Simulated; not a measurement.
Adsorption energy and surface dipole of F on the 1x1 (110) surface of rutile TiO2 (cut with top plane O), one in a 1x1 cell, started at the site 'over O at depth 1.2 Å', worked from the runs' numbers; total energies count from the potentials' own zero.

Host crystal: rutile TiO2, with a band gap (PBE, scalar-relativistic without spin-orbit coupling).

Calculation: PBE (plane waves to 420 eV, PAW).

Set-up: 25 atoms, 12.7 Å thick at the start under the adsorbate; mesh 8x3x1; 0.01 eV smearing; dipole correction on; 12 atoms held, the rest relaxed; held to the start's symmetry, so lower structures may exist; spin-polarised, ending with about 1.0 μB a cell; orders that need a larger cell were not tried, no spin-orbit, no U, no dispersion correction. At the end it is bonded to 2 Ti. In PBE it is, or lies within 0.03 eV of, the lowest of the starts that converged.

```tsv
quantity	value
slab with the adsorbate	-29914.006 eV
clean slab, same cell and mesh	-29108.413 eV
reference, ½ F2(g)	-805.593 eV
area of the cell	19.46 Å²
change of the step from the bottom to the top vacuum level	1.075 eV
```

### Question
What is the adsorption energy against this reference?

### Answer
E(slab + adsorbate) − E(slab) − E(reference) = 0.00 eV, so in this state the adsorbate is as stable as in the reference to within the accuracy of the runs, at a coverage of 5.14 a nm².

### Question
What dipole does adsorption add to the slab along the outward normal (Helmholtz relation, ε₀ = 0.005526 e/(V·Å))?

### Answer
p = −ε₀·A·ΔV = -0.116 e·Å = -0.56 D; its negative end points to the vacuum, which raises the vacuum level.
